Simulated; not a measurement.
System: Al-vacancy pair (Al on one host Ti site, one Ti site vacant) in rock-salt TiN (neutral cell). The step: the Al atom itself jumps into the vacancy (Al-vacancy distance between ideal sites 3.00 Å throughout); the atom moves 2.82 Å along (0.00, 0.47, 0.47) of the unit cell; the moving atom starts with neighbours 2 N at 2.01, 2 N at 2.06, 2 N at 2.12 Å and ends with 2 N at 2.01, 2 N at 2.06, 2 N at 2.12 Å. A PBE band (plane-wave PAW, a 2×2×2 k-point mesh shifted by half a step, 64 host sites, 87 SCF runs with any check of the saddle's order, static, no finite-size correction) gives a forward barrier of 2.01 eV. The saddle point's order was not checked, and it lies on a symmetry element of the cell, where a band can be held. Forms of the defect that were not tried may lie lower.

Single points at the band's start and saddle point can refine it. Rough cost of one point, in units of the band's mean SCF on the same machine:

| Level | Cost of one point |
|---|---|
| PBE, a 4×4×4 k-point mesh shifted by half a step | about 7 |
| r2SCAN at 500 eV, a 2×2×2 k-point mesh shifted by half a step | about 2 |

Problem. Which of these move the barrier by more than 0.1 eV, and how far does each move it?

Solution. PBE, a 4×4×4 k-point mesh shifted by half a step: +0.12 eV; r2SCAN at 500 eV, a 2×2×2 k-point mesh shifted by half a step: -0.07 eV. Each functional is compared with PBE at the same k-points.

The program is a first-principles code.
